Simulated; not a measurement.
# Cs under a change: isotropic strain −0.26 %

Consider Cs in the fcc (Cu type) structure (space group Fm-3m, No. 225; a = 7.577 Å; relaxed with 0.1 eV smearing).

Perturbation: an isotropic linear strain of −0.26 %; the atoms relax in the strained cell.

Calculations: PBEsol (PAW; 420 eV plane waves; no SOC). Settings: 15×15×15 k-points, 0.1 eV Fermi–Dirac smearing.

| quantity | base | changed | shift |
|---|---|---|---|
| volume per atom | 108.76 Å³ | 107.91 Å³ | -0.85 Å³ |
| energy relative to the base (free energy F) | 0 meV/atom | +0.1 meV/atom | +0.1 meV/atom |
| pressure | 0.003 GPa | 0.020 GPa | small rise |
| band gap | zero | zero | – |

Stability against distortions was not tested. All final runs are without spin polarisation. This is not the structure that Cs has at room temperature and ambient pressure.
